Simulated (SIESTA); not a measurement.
# Short convergence ladders for TiAl (P4mm, 2 atoms in the cell)

```
CELL_PARAMETERS angstrom
      2.84415     0.00000     0.00000
      0.00000     2.84415     0.00000
      0.00000     0.00000     4.09035
ATOMIC_POSITIONS crystal
  Ti 0.00000 0.00000 0.01222
  Al 0.50000 0.50000 0.50000
```

Base method: GGA PBE, numerical atomic orbitals TZP, PseudoDojo PBE standard norm-conserving potentials (rewritten from UPF to PSML) in SIESTA.

Base settings: XC.functional = GGA; XC.authors = PBE; potentials = PseudoDojo PBE standard; PAO.BasisSize = TZP; PAO.EnergyShift = 0.01 Ry; MeshCutoff = 350 Ry; kgrid.MonkhorstPack = 4 4 3; OccupationFunction = MP; OccupationMPOrder = 0; ElectronicTemperature = 1160.45 K.

Core times come from one kind of shared machine, to one figure; runs under 30 s give none.

**The cutoff of the real-space grid**

The second cell is the first with its lattice scaled by 0.98.

The mesh stays at the base's, so the ladder's end is converged at best in this setting alone.

Only quantities that move along the ladder and can be compared are tabulated.

```tsv
MeshCutoff	free energy less the last step's (meV/atom)	energy of the compressed cell less the first (meV/atom)	pressure (GPa)
122 Ry (137 Ry used)	-1.24	-0.63	-3.54
140 Ry (149 Ry used)	-0.68	-1.19	-3.50
193 Ry (197 Ry used)	-0.41	-0.89	-3.52
315 Ry (350 Ry used)	-0.04	-1.27	-3.67
350 Ry (381 Ry used)	0.03	-1.38	-3.60
420 Ry (443 Ry used)	0.03	-1.44	-3.60
700 Ry (787 Ry used)	0.01	-1.47	-3.53
840 Ry (854 Ry used)	0.00	-1.46	-3.54
```

Coarsest MeshCutoff that holds the free energy within 1 meV/atom of the last step, with all finer ones: 140 Ry (149 Ry used); the step before is off by 1.2 meV/atom.

Coarsest MeshCutoff that holds the pressure within 0.05 GPa of the last step, with all finer ones: 700 Ry (787 Ry used); the step before is off by 0.06 GPa.

Coarsest MeshCutoff that holds the energy of the compressed cell less the first within 0.5 meV/atom of the last step, with all finer ones: 315 Ry (350 Ry used); the step before is off by 0.58 meV/atom.

The energy difference between the two cells stays within 1 meV/atom of the last step's from 122 Ry on, the total only from 140 Ry on. The error does not cancel reliably between the cells, though: at 193 Ry the difference is off by 0.58 meV/atom, the total by 0.41 meV/atom.

**The setting basis size**

Moved along: PAO.BasisSize.

The second cell is the first with its lattice scaled by 0.98.

The mesh stays at the base's, so the ladder's end is converged at best in this setting alone.

The sets are ordered by size and need not be nested.

Only quantities that move along the ladder and can be compared are tabulated.

| basis (functions) | energy of the compressed cell less the first (meV/atom) | pressure (GPa) | largest difference of a force vector from the last step's (eV/Å) | core time / last (rough) |
|---|---|---|---|---|
| SZ (14) | 33.18 | 1.18 | 0.139 | – |
| SZP (22) | 23.11 | 0.06 | 0.029 | 0.5 |
| DZ (24) | 1.73 | -2.88 | 0.042 | – |
| DZP (32) | -0.51 | -3.53 | 0.007 | 0.5 |
| TZP (42) | -1.38 | -3.60 | 0.000 | 1 |

Coarsest basis (functions) that holds the energy of the compressed cell less the first within 2 meV/atom of the last step, with all finer ones: DZP (32); the step before is off by 3.1 meV/atom.

Coarsest basis (functions) that holds the pressure within 1 GPa of the last step, with all finer ones: DZ (24); the step before is off by 3.7 GPa.

Coarsest basis (functions) that holds the forces within 0.02 eV/Å of the last step, with all finer ones: DZP (32); the step before is off by 0.042 eV/Å.

**The cutoff for other potential files**

The second cell is the first with its lattice scaled by 0.98.

The mesh stays at the base's, so the ladder's end is converged at best in this setting alone.

Only quantities that move along the ladder and can be compared are tabulated.

```tsv
MeshCutoff	energy of the compressed cell less the first (meV/atom)	pressure (GPa)	core time / last (rough)
158 Ry (169 Ry used)	-0.83	-3.50	–
245 Ry (264 Ry used)	-1.16	-3.67	0.4
298 Ry (307 Ry used)	-1.17	-3.67	0.6
525 Ry (547 Ry used)	-1.47	-3.56	1
```

Coarsest MeshCutoff that holds the pressure within 0.05 GPa: not settled: the last two steps still differ by 0.10 GPa, over half the tolerance, so the ladder does not show it.

Coarsest MeshCutoff that holds the energy of the compressed cell less the first within 0.5 meV/atom: not settled: the last two steps still differ by 0.31 meV/atom, over half the tolerance, so the ladder does not show it.

On the base run: the starting cell has typed, rounded lattice constants, without a prior relaxation at this level. Its lattice was rescaled by up to half a per cent. One atom was moved a little off its site on purpose. Spin polarisation is off. Values carry the incompleteness of an atom-centred basis. In the base run, with a pressure of about -4 GPa the cell is away from its equilibrium volume at this level. Without a gap this mesh is coarse (it stands for a supercell whose shortest vector is 11 Å).

Left out of this page: 1 run of the series failed or unconverged.
